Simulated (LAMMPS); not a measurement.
An MD run on a free film of C (diamond structure), 20 Å thick, normal along [111] of the conventional cell, 2160 atoms, heated at 6.0e+12 K/s.

Model: classical MD, pair style gw, file SiC.gw; code LAMMPS.

```json
{
 "melting_temperature_on_heating": "about 2700 K (steps of 120 K)",
 "largest_step_of_potential_energy_beyond_the_harmonic_rise": "0.36 eV/atom",
 "first temperature step at which 5 % of the atoms have moved over 2 Å": "2640 K",
 "energy above the crystal at 0 K": "0.075 eV/atom",
 "cost": "very roughly 70 core-minutes"
}
```

Potential: file SiC.gw of the LAMMPS distribution.

Caution: the potential SiC.gw is made for SiC, not for the elements, and binds diamond far too weakly, so this melting temperature isn't that of real diamond. Caution: at ambient pressure real C sublimes or decomposes before or as it melts, so this liquid is the model's. Caution: at this pressure graphite, not diamond, is the stable solid form of real carbon, and short runs keep a crystal in its starting form.

| T (K) | share of atoms, solid-like share | share of atoms, share moved over 2 Å |
|---|---|---|
| 1200 | 0.970 | 0.000 |
| 1320 | 0.957 | 0.000 |
| 1440 | 0.940 | 0.000 |
| 1560 | 0.934 | 0.000 |
| 1680 | 0.917 | 0.000 |
| 1800 | 0.885 | 0.000 |
| 1920 | 0.862 | 0.000 |
| 2040 | 0.836 | 0.000 |
| 2160 | 0.798 | 0.000 |
| 2280 | 0.740 | 0.000 |
| 2400 | 0.709 | 0.000 |
| 2520 | 0.656 | 0.008 |
| 2640 | 0.508 | 0.093 |
| 2760 | 0.017 | 0.932 |
| 2880 | 0.005 | 0.960 |
| 3000 | 0.006 | 0.964 |

| T (K) | potential energy (eV/atom) |
|---|---|
| 1200 | -5.4938 |
| 1320 | -5.4788 |
| 1440 | -5.4617 |
| 1560 | -5.4470 |
| 1680 | -5.4304 |
| 1800 | -5.4136 |
| 1920 | -5.3961 |
| 2040 | -5.3761 |
| 2160 | -5.3577 |
| 2280 | -5.3344 |
| 2400 | -5.3145 |
| 2520 | -5.2855 |
| 2640 | -5.2133 |
| 2760 | -4.8425 |
| 2880 | -4.7652 |
| 3000 | -4.7321 |
